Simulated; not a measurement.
# Fault energy of cubic Si on sliding a {111} shuffle plane along <110>

Cell of 6 layers at fixed height, atoms free along the normal alone. Materials are held in the type named, stable or not.

All values below come from PBE (plane waves to 420 eV, PAW). Scalar-relativistic, without spin–orbit coupling; PBE gaps are too small against experiment.

| slide (a/2<110>) | γ (mJ/m²) |
|---|---|
| 0.1 | … |
| 0.2 | 385 |
| 0.3 | 837 |
| 0.4 | 1326 |

Fill in the missing entries.


- 0.1, γ (mJ/m²): 97
